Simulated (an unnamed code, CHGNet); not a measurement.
## Hf2Si (I4/mcm, No. 140; start mp-9938): properties by level of theory

```
level (code)            equilibrium lattice constant a (Å)  c axis length (Å)  formation enthalpy (eV/atom)
----------------------  ----------------------------------  -----------------  ----------------------------
CHGNet 0.3.0 (CHGNet)                                6.443              5.443                        -0.715
CHGNet-r²SCAN (CHGNet)                                 [?]              5.536                           [?]
PBE (unnamed code)                                         6.583              5.194                        -0.739
PBEsol (unnamed code)                                        [?]              5.143                           [?]
PBE-D3(BJ) (unnamed code)                                    [?]              5.143                           [?]
```

### Question
What belongs in the gaps?

### Answer

- CHGNet-r²SCAN (CHGNet), equilibrium lattice constant a (Å): 6.376
- CHGNet-r²SCAN (CHGNet), formation enthalpy (eV/atom): -0.785
- PBEsol (unnamed code), equilibrium lattice constant a (Å): 6.511
- PBEsol (unnamed code), formation enthalpy (eV/atom): -0.797
- PBE-D3(BJ) (unnamed code), equilibrium lattice constant a (Å): 6.518
- PBE-D3(BJ) (unnamed code), formation enthalpy (eV/atom): -0.807

Caveats: the energies of CHGNet 0.3.0 hold corrections fitted to measured formation enthalpies (CHGNet 0.3.0); the relaxation could not lower the start's symmetry, so the cell can be a saddle point above a distorted one (CHGNet 0.3.0, CHGNet-r²SCAN, PBE, PBEsol, PBE-D3(BJ)). The unnamed code's density-functional and Hartree–Fock values are scalar-relativistic unless marked +SOC, with PAW data made under PBE.

A start named mp-… is a Materials Project structure, which can be a computed phase never made.
